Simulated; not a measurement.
A structure of (Si,Pb) alloy cell PbSi31 (diamond start) off equilibrium:

```xyz
32
Lattice="-5.5158 5.5158 5.5158 5.5158 -5.5158 5.5158 5.5158 5.5158 -5.5158" Properties=species:S:1:pos:R:3 pbc="T T T"
Si     5.5119     2.7475    -2.7475
Si     5.5119     0.0104    -0.0104
Si     5.6264    -2.6473     2.6473
Si     2.7683     5.5262    -2.7540
Si     0.1106    -0.1106     0.1106
Si     2.7618     2.7475    -0.0104
Si     2.7683     0.0039     2.7683
Si     5.5054     2.7540     2.7683
Si     2.6473    -2.6473     5.6264
Si    -0.0104     5.5197    -0.0104
Si    -0.0104     2.7475     2.7618
Si     2.6473     5.4052     2.6473
Si    -0.0104     0.0104     5.5119
Si     2.7683     2.7540     5.5054
Si    -2.7540     5.5262     2.7683
Si    -2.7475     2.7475     5.5119
Si     1.3550    -1.3550     4.1346
Si     6.8708     1.3766     1.4030
Si     1.4029     4.1609    -1.3766
Si    -1.3789     1.3789     4.1369
Si     1.4029     1.3813     1.4030
Si     4.1392     4.1129     1.3550
Si     4.1369     1.3790     4.1369
Si    -4.1129     4.1129     4.1346
Si    -1.3766     4.1609     1.4030
Si     1.3550     6.8971     1.3550
Si     1.3550     4.1129     4.1392
Pb     4.1369    -4.1369     4.1369
Si     1.4030     1.3766     6.8708
Si     4.1345     4.1129    -4.1129
Si     4.1369     1.3790    -1.3789
Si     4.1345    -1.3550     1.3550
```

Level of theory: PBE (plane waves to 420 eV, PAW). Spin–orbit coupling is left out. Its k-point mesh 4×4×4, Fermi–Dirac width 0.05 eV.

Task: What forces act on the atoms (eV/Å, in the order given), and what is the pressure?

Result: 
```json
[
 {"atom": "Si1", "Fx": "-0.029", "Fy": "-0.054", "Fz": "0.054"},
 {"atom": "Si2", "Fx": "-0.029", "Fy": "0.054", "Fz": "-0.054"},
 {"atom": "Si3", "Fx": "0.144", "Fy": "0.144", "Fz": "-0.144"},
 {"atom": "Si4", "Fx": "0.054", "Fy": "0.054", "Fz": "0.029"},
 {"atom": "Si5", "Fx": "0.144", "Fy": "-0.144", "Fz": "0.144"},
 {"atom": "Si6", "Fx": "0.029", "Fy": "-0.054", "Fz": "-0.054"},
 {"atom": "Si7", "Fx": "0.054", "Fy": "0.029", "Fz": "0.054"},
 {"atom": "Si8", "Fx": "-0.054", "Fy": "-0.029", "Fz": "0.054"},
 {"atom": "Si9", "Fx": "-0.144", "Fy": "0.144", "Fz": "0.144"},
 {"atom": "Si10", "Fx": "-0.054", "Fy": "0.029", "Fz": "-0.054"},
 {"atom": "Si11", "Fx": "-0.054", "Fy": "-0.054", "Fz": "0.029"},
 {"atom": "Si12", "Fx": "-0.144", "Fy": "-0.144", "Fz": "-0.144"},
 {"atom": "Si13", "Fx": "-0.054", "Fy": "0.054", "Fz": "-0.029"},
 {"atom": "Si14", "Fx": "0.054", "Fy": "-0.029", "Fz": "-0.054"},
 {"atom": "Si15", "Fx": "0.029", "Fy": "0.054", "Fz": "0.054"},
 {"atom": "Si16", "Fx": "0.054", "Fy": "-0.054", "Fz": "-0.029"},
 {"atom": "Si17", "Fx": "-0.045", "Fy": "0.045", "Fz": "0.030"},
 {"atom": "Si18", "Fx": "-0.045", "Fy": "0.030", "Fz": "0.045"},
 {"atom": "Si19", "Fx": "0.045", "Fy": "0.045", "Fz": "-0.030"},
 {"atom": "Si20", "Fx": "0.000", "Fy": "0.000", "Fz": "0.000"},
 {"atom": "Si21", "Fx": "0.045", "Fy": "-0.030", "Fz": "0.045"},
 {"atom": "Si22", "Fx": "-0.030", "Fy": "-0.045", "Fz": "-0.045"},
 {"atom": "Si23", "Fx": "0.000", "Fy": "0.000", "Fz": "0.000"},
 {"atom": "Si24", "Fx": "0.045", "Fy": "-0.045", "Fz": "0.030"},
 {"atom": "Si25", "Fx": "-0.030", "Fy": "0.045", "Fz": "0.045"},
 {"atom": "Si26", "Fx": "-0.045", "Fy": "-0.030", "Fz": "-0.045"},
 {"atom": "Si27", "Fx": "-0.045", "Fy": "-0.045", "Fz": "-0.030"},
 {"atom": "Pb28", "Fx": "0.000", "Fy": "0.000", "Fz": "0.000"},
 {"atom": "Si29", "Fx": "0.045", "Fy": "0.030", "Fz": "-0.045"},
 {"atom": "Si30", "Fx": "0.030", "Fy": "-0.045", "Fz": "0.045"},
 {"atom": "Si31", "Fx": "0.000", "Fy": "0.000", "Fz": "0.000"},
 {"atom": "Si32", "Fx": "0.030", "Fy": "0.045", "Fz": "-0.045"}
]
```

Pressure: -0.11 GPa.
